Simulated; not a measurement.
Start from TiAl (space group P4/mmm, No. 123; a = 2.813 Å, c = 4.058 Å).

All numbers come from an electronic-structure code, r2SCAN, PAW, cutoff 500 eV, no SOC.

One change was made to it. Results:

The shortest interatomic distance drops by 0.732 bohr, from 5.316 bohr to 4.584 bohr; the c/a ratio falls by 0.182 (1.443 → 1.260).

**Question.** Name the change that was made.
(A) Ti → Zn
(B) Al → B
(C) Ti → Tl
(D) Al → P

**Answer.** B, Al → B. For comparison, the shortest interatomic distance in the other runs: Al → P gives 5.026 bohr; Ti → Zn gives 5.260 bohr; Ti → Tl gives 6.043 bohr.

A substituted structure is a hypothetical phase: it was relaxed in the symmetry of its start and not tested for stability. Cells without starting moments had no spin polarisation.
